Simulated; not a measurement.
Subject: the adsorption energy of N2 on slab B, per molecule. Reaction: cell B + N2 (gas) → cell A. The sign is products less reactants.

Cell A: a slab of Ru (hcp, P6₃/mmc) cut along (0001), 20 atoms, hexagonal cell of 4.71 Å (19.2 Å²), symmetry P31m, 13.8 Å thick under 16 Å of vacuum, in-plane vectors held at the crystal's; planes from bottom to top: Ru3 × 6 | N × 2, its two faces unlike (dipole correction applied); added, foreign or displaced atoms, above the top plane: N2 bound through N to 1 Ru at 1.98 Å; against B it holds N2 more, on a cell with three atoms a plane; spin state with PBE: run without spin, k-point mesh 11×11×1.
```xyz
20
Lattice="4.7143 0.0000 0.0000 2.3571 4.0827 0.0000 0.0000 0.0000 29.9357" Properties=species:S:1:pos:R:3 pbc="T T T"
Ru     0.7858     1.3609     8.0992
Ru     0.0000     0.0000    10.1535
Ru     0.7875     1.3609    12.3095
Ru     0.0000     0.0000    14.4655
Ru     0.7732     1.3609    16.6223
Ru     0.0000     0.0000    18.6583
Ru     3.1428     2.7217     8.0992
Ru     2.3571     1.3609    10.1686
Ru     3.1420     2.7203    12.3095
Ru     2.3571     1.3609    14.4930
Ru     3.1491     2.7327    16.6223
Ru     2.3571     1.3609    18.8159
Ru     5.5000     4.0828     8.0992
Ru     4.7143     2.7218    10.1535
Ru     5.4991     4.0842    12.3095
Ru     4.7143     2.7218    14.4655
Ru     5.5063     4.0718    16.6223
Ru     4.7143     2.7218    18.6583
N      2.3571     1.3609    20.7925
N      2.3571     1.3609    21.9137
```

Cell B: a slab of Ru (hcp, P6₃/mmc) cut along (0001), 18 atoms, hexagonal cell of 4.71 Å (19.2 Å²), symmetry P-3m1, 10.6 Å thick under 16 Å of vacuum, in-plane vectors held at the crystal's; planes from bottom to top: Ru3 × 6; all atoms within 0.5 Å of the crystal's sites, so no reconstruction; spin state with PBE: run without spin, k-point mesh 11×11×1.
```
CELL_PARAMETERS angstrom
      4.71429     0.00000     0.00000
      2.35714     4.08269     0.00000
      0.00000     0.00000    26.78776
ATOMIC_POSITIONS crystal
  Ru 0.00000 0.33333 0.30240
  Ru 0.00000 0.00000 0.37930
  Ru 0.00000 0.33333 0.45952
  Ru 0.00000 0.00000 0.54048
  Ru 0.00000 0.33333 0.62070
  Ru 0.00000 0.00000 0.69760
  Ru 0.33333 0.66667 0.30240
  Ru 0.33333 0.33333 0.37930
  Ru 0.33333 0.66667 0.45952
  Ru 0.33333 0.33333 0.54048
  Ru 0.33333 0.66667 0.62070
  Ru 0.33333 0.33333 0.69760
  Ru 0.66667 0.00000 0.30240
  Ru 0.66667 0.66667 0.37930
  Ru 0.66667 0.00000 0.45952
  Ru 0.66667 0.66667 0.54048
  Ru 0.66667 0.00000 0.62070
  Ru 0.66667 0.66667 0.69760
```

Reference: an isolated N2 molecule (singlet) in a box of 11 × 11 × 13 Å.

Plane-wave PAW calculations with the program, its PAW set soft_1, cutoff 420 eV, 500 eV for r2SCAN. The structures are at rest with PBE, within the held lattices; other levels are single points on them. Neutral cells; Fermi-Dirac smearing of at most 0.10 eV in the solids, energies taken to zero width. The lattices are those relaxed with PBE, so at other levels the solids can be strained, which adds to the spread. Larger cells are relaxed from a start prepared with the learned potential CHGNet till forces fall under 0.03 eV/Å, which some starts already meet. A dispersion term (D3(BJ), or D4 for r2SCAN) was computed beside these levels and is taken off wherever the name lacks it. Nuclei at rest; no vibrational terms. Cells are local rest points, mostly with their start's symmetry. No Hubbard U is applied. Values are for these cell sizes. Cell A has symmetry P31m and got no random move, so less symmetric positions, which may lie lower, weren't tried.

Question: Give the value at the level PBE.

Answer: -0.54 eV, for cell B + N2 (gas) → cell A.

Question: What do the other levels give, and how wide is the spread?

Answer: 
```tsv
Functional	value (eV)	less PBE
r2SCAN	-0.65	-0.11
```

The levels span 0.11 eV, from r2SCAN (-0.65) to PBE (-0.54).
